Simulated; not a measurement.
Here is the system:

```
CELL_PARAMETERS angstrom
      0.00000     2.96120     2.96120
      2.96120     0.00000     2.96120
      2.96120     2.96120     0.00000
ATOMIC_POSITIONS crystal
  Cd 0.00000 0.00000 0.00000
  Se 0.75000 0.75000 0.75000
```

Method: PBEsol with spin-orbit coupling, rigid bands (plane waves, PAW). Condition of this run: hydrostatic pressure 5 GPa (the target of the relaxation). Cell: cell and atoms relaxed with PBEsol, then loaded as said. The zinc-blende structure is kept, though bulk CdSe turns to rock salt below this pressure.

Task: What conductivity effective mass do dilute electrons have at 300 K?

Result: 0.069 mₑ.

Task: Predict the hole conductivity mass (n e² τ/σ) at 300 K, by direction if it differs.

Result: 0.67 mₑ.

Task: And the band gap?

Result: 0.51 eV at this level; semilocal functionals usually fall short of the measured gap.

Rigid bands, one relaxation time for all states, no polarons.
